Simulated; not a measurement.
The parent structure is TaS₂ in the CdI2 type structure (space group P-3m1, No. 164; a = 3.329 Å, c = 5.786 Å; layered, stacked along the Cartesian z axis).

(Cell as relaxed with PBE-D3(BJ).)

Levels (PAW, earlier PAW set): PBE-D3(BJ) (420 eV, without spin-orbit coupling); r2SCAN+rVV10 (500 eV, no spin-orbit coupling).

Each level relaxes its own structure.

| base | PBE-D3(BJ) | r2SCAN+rVV10 |
|---|---|---|
| volume per atom | 18.52 Å³ | 19.49 Å³ |
| lattice parameter a | 3.329 Å | 3.367 Å |
| band gap | zero | zero |

One thing is altered: a hydrostatic pressure of 3 GPa.

```json
[
 {"quantity": "c/a ratio", "PBE-D3(BJ)": "1.701", "r2SCAN+rVV10": "1.715"},
 {"quantity": "shortest interatomic distance", "PBE-D3(BJ)": "2.454 Å", "r2SCAN+rVV10": "2.455 Å"}
]
```

PBE-D3(BJ)'s c/a ratio lies 0.014 below r2SCAN+rVV10's. Neither level is exact; r2SCAN+rVV10 is the comparison here, not a measurement.

Load acts through the strain it causes; cell and atoms are relaxed under it. No phonon test of stability was made. All final runs are without spin polarisation. An odd electron count without spin: TaS2.
